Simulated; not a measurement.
Start from HgTe in the zinc blende structure (space group F-43m, No. 216; a = 6.651 Å). Axes: x, y, z lie along the cube axes.

(Cell as relaxed with PBE.)

Levels (PAW): PBE (420 eV, without spin-orbit coupling); r2SCAN (500 eV, no spin-orbit coupling).

Each level relaxes its own structure.

```csv
base,PBE,r2SCAN
volume per atom,36.77 Å³,35.49 Å³
lattice parameter a,665.1 pm,657.3 pm
band gap,zero,zero
```

Perturbation: a free-standing slab of 1 layer (2 atoms, 2 a layer) is cut normal to [110], with 15 Å of vacuum and the in-plane cell held at bulk. This layer is not a connected sheet: it consists of separate flat zigzag Hg–Te chains, in which each atom has two neighbours.

| quantity | PBE | r2SCAN |
|---|---|---|
| band gap | 1.21 eV | 1.48 eV |
| shortest interatomic distance | 262.8 pm | 260.0 pm |
| gap character | direct at U | direct at U |

PBE's band gap lies 0.27 eV below r2SCAN's; PBE's shortest interatomic distance lies 2.85 pm above r2SCAN's (1.1 %); the two agree on the gap character. Neither level is exact; r2SCAN is the comparison here, not a measurement.

Spin-orbit coupling, missing from the scalar runs, can matter with Hg and Te. Whether these cells are dynamically stable was not tested. All final runs are without spin polarisation. The zero or small gap of HgTe can change with the level of theory. k-point labels follow each cell's own Brillouin zone.
